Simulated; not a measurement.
**LiNbSe2: pressure series**

Start from LiNbSe2 (space group P6_3/mmc, No. 194; a = 3.529 Å, c = 13.608 Å; a cell from a computed database, its experimental status unchecked).

Cell and atoms are relaxed at each pressure.

Level of theory: Kohn–Sham DFT with the PBE functional, run with PAW and 420 eV plane waves, without spin-orbit coupling.

Candidates:
(a) pressure 15 GPa
(b) pressure 50 GPa
(c) pressure 30 GPa
(d) pressure 75 GPa

For the base:

| Quantity | Result |
|---|---|
| Band gap | 0.60 eV |

**Question.** Order them by band gap, lowest first.

**Answer.** (d) pressure 75 GPa (0.24 eV), (b) pressure 50 GPa (0.40 eV), (c) pressure 30 GPa (0.53 eV), (a) pressure 15 GPa (0.59 eV)

Load acts through the strain it causes; cell and atoms are relaxed under it. Whether these cells are dynamically stable was not tested. No other phases were tried under pressure. The zero or small gap of LiNbSe2 under pressure 75 GPa can change with the level of theory.
